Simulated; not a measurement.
PBE against PBEsol: CoPtO2, pressure 3 GPa

The parent structure is CoPtO₂ (space group R-3m, No. 166; a = 2.8539 Å, c = 17.8988 Å (hexagonal axes); non-magnetic).

(Cell as relaxed with PBE.)

Levels (PAW): PBE (420 eV, no SOC); PBEsol (420 eV, no spin-orbit coupling).

Each level relaxes its own structure.

```
base                        PBE      PBEsol
-------------------  ----------  ----------
volume per atom        10.52 Å³    10.09 Å³
lattice parameter a  5.393 bohr  5.309 bohr
band gap                   zero        zero
```

Modification: cell and atoms relaxed at a pressure of 3 GPa.

```tsv
quantity	PBE	PBEsol
lattice parameter a	5.365 bohr	…
c/a ratio	6.291	…
```

Q: Given the PBE results, estimate those of PBEsol.

A: 
- lattice parameter a, PBEsol: 5.284 bohr
- c/a ratio, PBEsol: 6.322

PBE's lattice parameter a lies 0.081 bohr above PBEsol's (1.5 %); PBE's c/a ratio lies 0.031 below PBEsol's. Neither level is exact; PBEsol is the comparison here, not a measurement.

Load acts through the strain it causes; cell and atoms are relaxed under it. Stability against distortions was not tested. Starting moments died away, wholly or in part, for the base; another magnetic solution may exist. No Hubbard U is applied and the magnetic state is the run's own (CoPtO2 not spin-polarised; CoPtO2 non-magnetic); other magnetic orders, which need larger cells, were not tried and can change the gap. The base started in P1 and relaxed to R-3m at this level. All final runs are without spin polarisation. An odd electron count without spin: CoPtO2.
